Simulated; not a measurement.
Unnamed-code run on InSe (P6_3/mmc, 8 atoms in the cell): self-consistent single point.

Method of the run: PBE with spin-orbit coupling, PAW files (plane waves; the unnamed code).

```
CELL_PARAMETERS angstrom
      4.10236     0.00000     0.00000
     -2.05118     3.55274     0.00000
      0.00000     0.00000    17.68987
ATOMIC_POSITIONS crystal
  In 0.33333 0.66667 0.33030
  In 0.66667 0.33333 0.66970
  In 0.66667 0.33333 0.83030
  In 0.33333 0.66667 0.16970
  Se 0.33333 0.66667 0.59732
  Se 0.66667 0.33333 0.40268
  Se 0.66667 0.33333 0.09732
  Se 0.33333 0.66667 0.90268
```

Reference input (self-consistent single point, DFT, PBE, plane waves, PAW files): kpoints.mp_grid.grid = 5 5 1; hamiltonian.xc = pbe; hamiltonian.pseudopotentials = {kind: paw} (an earlier, softer set of the program's PAW files); scf.occupations.method = fermi_dirac; scf.occupations.width = 0.01 eV. This run's input differs from it in these lines:

Unnamed-code input:
```diff
@@ -18,3 +18,6 @@
   xc: pbe
-  pseudopotentials: { paw: { folder: ./paw }, kind: paw }
+  pseudopotentials: { paw: { folder: ./paw }, kind: paw_fr }
+magnetization:
+  noncollinear: true
+  spin_orbit: true
 scf:
```

Output (repeated stretches shortened):

```
SCF iter   1: F=—  HF=-44285.516997 eV  |F-HF|=—  |Δ(HF+E_count)|=         —  Δρ=4.69e-2  dr2=2.85e1  dr2_m=0.00e0 (ungated)  ethr=3.10e-3  |M|=0.00e0 ∫|m|=0.00e0 μB  |m|>n=0.0e0 m-floor=0.0e0 τ_xc=0.0e0  β_m=0.30  ⟨swp⟩=7.0  Hψ=1639  notcnv=0  defer=18
all-band conjugate gradients solve this SCF's bands
preconditioner: auto → Resta (q_TF=auto, 2.388 Å⁻¹)
   [... lines left out ...]
SCF iter   9: F=—  HF=-44280.482764 eV  |F-HF|=—  |Δ(HF+E_count)|=   2.93e-5  Δρ=9.16e-6  dr2=7.21e-7  dr2_m=0.00e0 (ungated)  ethr=1.14e-8  |M|=0.00e0 ∫|m|=0.00e0 μB  |m|>n=0.0e0 m-floor=0.0e0 τ_xc=0.0e0  β_m=0.94  ⟨swp⟩=2.4  Hψ=510  notcnv=0  defer=80
SCF iter  10: F=-44280.482765 eV  HF=-44280.482765 eV  |F-HF|=2.59e-8  |Δ(HF+E_count)|=   4.35e-7  Δρ=2.13e-6  dr2=2.07e-8  dr2_m=0.00e0 (ungated)  ethr=8.62e-11  |M|=0.00e0 ∫|m|=0.00e0 μB  |m|>n=0.0e0 m-floor=0.0e0 τ_xc=0.0e0  ⟨swp⟩=11.4  Hψ=1923  notcnv=0
SCF 1 converged in 10 iterations: F = -44280.482765 eV  dr2 = 2.07e-8
Magnetization: |M| = 0.0000 μB,  M = (+0.0000, +0.0000, +0.0000) μB
Absolute magnetization: 0.0000 μB (∫|m|)
  site 0: m = (+0.0000, +0.0000, +0.0000) μB, |m| = 0.0000 μB  (R = 1.11 Å)
  site 1: m = (+0.0000, +0.0000, +0.0000) μB, |m| = 0.0000 μB  (R = 1.11 Å)
  site 2: m = (+0.0000, +0.0000, +0.0000) μB, |m| = 0.0000 μB  (R = 1.11 Å)
  site 3: m = (+0.0000, +0.0000, +0.0000) μB, |m| = 0.0000 μB  (R = 1.11 Å)
  site 4: m = (+0.0000, +0.0000, +0.0000) μB, |m| = 0.0000 μB  (R = 1.11 Å)
  site 5: m = (+0.0000, +0.0000, +0.0000) μB, |m| = 0.0000 μB  (R = 1.11 Å)
  site 6: m = (+0.0000, +0.0000, +0.0000) μB, |m| = 0.0000 μB  (R = 1.11 Å)
  site 7: m = (+0.0000, +0.0000, +0.0000) μB, |m| = 0.0000 μB  (R = 1.11 Å)
Free energy (F): -44280.482765 eV
   [... lines left out ...]
Fermi energy:    6.071305 eV
   [... lines left out ...]
  atom   8  Se     0.00000000    -0.00000000    -0.13492194
--- Stress (GPa, compression-positive) ---
       -0.380018       0.000000       0.000000
        0.000000      -0.380018      -0.000000
        0.000000      -0.000000      -0.350933
  P = ⅓ Tr σ = -0.3703 GPa (-3.703 kbar)
  The stress holds the Pulay correction. Without it, at fixed plane waves, as pw.x and ABINIT print it: P = -0.3967 GPa
```

The run converged in 10 iterations. Against the reference run the pressure moves little (-0.34 to -0.37 GPa), the largest force moves little (0.132 to 0.135 eV/Å) and the gap on the mesh goes from 0.423 to 0.397 eV.

The starting cell comes from a database of computed structures (which also holds hypothetical and non-ambient phases and stackings), without a prior relaxation at this level. Its lattice was rescaled by a random factor within 2.5 % of one. The unnamed code's pressure includes its estimate of the finite-basis (Pulay) stress.

Cost on one core of a shared machine: roughly 70 s.
